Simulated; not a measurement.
Adsorption energy and surface dipole of H on the 1x1 (111) surface of fcc Au (the real clean face reconstructs), one in a 3x3 cell, started at the site 'bridge Au-Au (span 2.9 Å)', worked from the runs' numbers; total energies count from the potentials' own zero.

Computed with PBE (plane waves to 420 eV, PAW).

Set-up: 37 atoms, 7.2 Å thick at the start under the adsorbate (thin: gaps and levels are the slab's own); mesh 4x4x1; 0.1 eV smearing; dipole correction on; 18 atoms held, the rest relaxed; held to the start's symmetry, so lower structures may exist; no spin, no spin-orbit, no U, no dispersion correction. At the end it is bonded to 2 Au. In PBE this state lies 0.05 eV over the lowest of the starts that converged ('hollow Au-Au-Au over Au at depth 4.8 Å').

```
quantity                                                             value
----------------------------------------------------------  --------------
slab with the adsorbate                                     -473385.161 eV
clean slab, same cell and mesh                              -473369.540 eV
reference, ½ H2(g)                                              -15.872 eV
area of the cell                                                  67.35 Å²
change of the step from the bottom to the top vacuum level       -0.012 eV
```

What is the adsorption energy against this reference?

E(slab + adsorbate) − E(slab) − E(reference) = 0.25 eV, so in this state the adsorbate is less stable than in the reference, at a coverage of 1.48 a nm².
